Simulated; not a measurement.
Start from MgH2 in the rutile structure (space group P4_2/mnm, No. 136; a = 4.476 Å, c = 3.008 Å). Axes: x, y, z lie along a, b, c of the conventional cell.

Computed with plane-wave PAW DFT at the PBEsol level (unnamed code 420 eV), scalar-relativistic without spin-orbit coupling.

It is then changed as follows: the cell is stretched by 0.56 % along x with no lateral relaxation, atoms held at their fractional coordinates.

Task: Predict the stress tensor and what it implies for the stiffness.

Result: Stress of the strained cell less that of the base (GPa, compression positive):
```
  -0.41    0.00    0.00
   0.00   -0.20    0.00
   0.00    0.00   -0.17
```

Then −Δσ_ii/ε with ε = 0.0056 gives the clamped-ion elastic constant C11 ≈ 73 GPa.

Whether these cells are dynamically stable was not tested.
